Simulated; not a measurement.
Start from RbOH (space group P2_1/m, No. 11; a cell from a computed database, its experimental status unchecked).

```yaml
crystal:
  lattice:
    - [4.14705, 0.00000, 0.00000]
    - [0.00000, 4.11872, 0.00000]
    - [-1.48633, 0.00000, 5.77018]
  atoms:
    - { symbol: Rb, position: [0.17430, 0.25000, 0.28989] }
    - { symbol: Rb, position: [0.82570, 0.75000, 0.71011] }
    - { symbol: H, position: [0.47489, 0.25000, 0.92200] }
    - { symbol: H, position: [0.52511, 0.75000, 0.07800] }
    - { symbol: O, position: [0.32558, 0.25000, 0.76726] }
    - { symbol: O, position: [0.67442, 0.75000, 0.23274] }
```

Levels (PAW): PBEsol (420 eV, no SOC); HSE06 (420 eV, no spin-orbit coupling).

The geometry is relaxed with PBEsol.

```
Property           Value
---------------  -------
PBEsol band gap  3.20 eV
```

Task: How does going to HSE06 change the band gap?

Result: The band gap grows by 1.775 eV, from 3.20 eV to 4.98 eV.

Single points use the geometry relaxed with PBEsol. HSE06 was sampled on its mesh, a few special points and the semilocal edge points, so its gap is an upper bound. No phonon test of stability was made.
